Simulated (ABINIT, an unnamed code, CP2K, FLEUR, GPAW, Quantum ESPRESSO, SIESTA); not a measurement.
**One structure in several programs: ScZnPd (Cmcm, 6 atoms in the cell)**

Self-consistent single point.

```yaml
crystal:
  lattice:
    - [2.14653, -4.55886, 0.00000]
    - [2.14653, 4.55886, 0.00000]
    - [0.00000, 0.00000, 5.25138]
  atoms:
    - { symbol: Sc, position: [0.70683, 0.29317, 0.75000] }
    - { symbol: Sc, position: [0.29317, 0.70683, 0.25000] }
    - { symbol: Zn, position: [0.00000, 0.00000, 0.00000] }
    - { symbol: Zn, position: [0.00000, 0.00000, 0.50000] }
    - { symbol: Pd, position: [0.40354, 0.59646, 0.75000] }
    - { symbol: Pd, position: [0.59646, 0.40354, 0.25000] }
```

All programs got the same cell, k-point mesh and kind of occupations (in the unnamed code's words: kpoints.mp_grid.grid = 5 5 4; scf.occupations.method = gaussian; scf.occupations.width = 0.05 eV); potentials, basis and cutoffs are each program's usual ones.

| code | model | pressure (GPa) | largest force (eV/Å) | k-points | cutoff |
|---|---|---|---|---|---|
| FLEUR | PBEsol, all-electron FLAPW (FLEUR), scalar-relativistic valence | – | 0.089 | 27 | Kmax 4.3 1/bohr |
| Quantum ESPRESSO | PBEsol, GBRV 1.5 ultrasoft (PBESOL) pseudopotentials | -3.25 | 0.090 | 27 | 50 Ry |
| SIESTA | GGA PBEsol, numerical atomic orbitals DZP, PseudoDojo PBEsol standard norm-conserving potentials (rewritten from UPF to PSML) | -6.35 | 0.060 | 53 | grid 350 Ry |
| CP2K | PBEsol, GPW, DZVP-MOLOPT-SR-GTH basis, GTH-PBE potentials (GTH_POTENTIALS) | -2.51 | 0.097 | 51 | grid 600 Ry |
| ABINIT | PBEsol, PAW (JTH v2.0 PBE PAW, files made for PBE) | -2.99 | 0.081 | 27 | 30 Ha |
| GPAW | PBEsol, GPAW PAW datasets PBEsol (made by gpaw-setup) | -2.87 | 0.088 | 27 | 800 eV |
| unnamed code | PBEsol, PAW files made with PBE | -3.04 | 0.086 | 27 | default |

A dash marks a value that a program does not give, or that is left out as unsure.

The spread over the programs that give each value: pressure within 3.84 GPa; largest force within 0.037 eV/Å.

The starting cell comes from a database of computed structures (which also holds hypothetical and non-ambient phases and stackings), without a prior relaxation at this level. On the unnamed code's run: Spin polarisation is off.

Q: Why do the programs differ, and what cannot be compared?

A: Differences of this kind can come from the potentials, where these differ, and from what each basis and cutoff leave unconverged. The valence holds different numbers of electrons (FLEUR 78, Quantum ESPRESSO 94, SIESTA 98, CP2K 82, ABINIT 82, GPAW 78, the unnamed code 82). The zero of total energies and Fermi levels follows the potentials and each program's conventions, so they are not compared here. SIESTA and CP2K use small atom-centred bases, whose incompleteness enters pressures, forces and empty levels differently from a plane-wave cutoff. FLEUR treats all electrons, but the usual bases taken here (sphere radii, linearisation, local orbitals, empty states) were not tested for convergence, so the values are no reference for the others. The unnamed code's pressure is given at a fixed set of plane waves, as the other plane-wave codes print theirs; with its correction for the finite basis it is -2.99 GPa. The programs reduce the same mesh by symmetry to different extents, which changes the work and not the result. In the pressure, SIESTA (by 3.34) lies more than 1 GPa from the median of the plane-wave programs.

Left out of this page: Elk (not drawn, or without a comparable value).

Keys are those of the unnamed code.
